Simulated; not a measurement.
Defect: interstitial H in K2GeF6 (P6_3mc), charge state +1. The step: a concerted move, in which H travels most; the atom moves 1.49 Å along (-0.18, -0.02, 0.11) of the unit cell; the moving atom starts with neighbours 2 F at 1.15 Å and ends with F at 1.04, F at 1.30 Å. DFT values are from the program (plane-wave PAW, 420 eV unless said) in a cell of 72 host sites, spin-restricted, static, with no finite-size correction. The charge state is imposed; whether it is stable for some Fermi level was not computed. Sites that were not tried may lie lower. For the PBE band: the saddle point's order was not checked.

```
Level                                                                      Forward barrier (eV)  Cost of the band or of the saddle's single point
-------------------------------------------------------------------------  --------------------  ------------------------------------------------
CHGNet universal potential (has no charge state), its own band                             0.29                                                 -
PBE, the Γ point alone, band relaxed                                                       0.25            about 30 core-minutes (a rough figure)
PBE, a 2×2×2 k-point mesh shifted by half a step along c, same geometries                  0.25             about 5 core-minutes (a rough figure)
r2SCAN at 500 eV, the Γ point alone, same geometries                                       0.23                          roughly 110 core-seconds
```

The program is a quantum-chemistry and plane-wave code.
